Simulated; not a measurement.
Base system: MoTe2 (space group P6_3/mmc, No. 194; a = 3.434 Å, c = 13.329 Å; layered, stacked along the Cartesian z axis).

The values are results of PBEsol-D3(BJ) (PAW; 420 eV plane waves; no spin-orbit coupling), not measurements.

For the base:

The pressure is 0.00 GPa.

It is then changed as follows: an isotropic linear strain of −0.60 %, atoms relaxed at fixed cell.

What does the calculation give for the energy relative to the base, pressure and largest internal atomic displacement after the change?

The energy grows by 1.5 meV/atom; the pressure (mean of the normal stresses, compression positive) goes from zero to 1.24 GPa; the largest internal atomic displacement is 0.015 Å.

Stability against distortions was not tested.
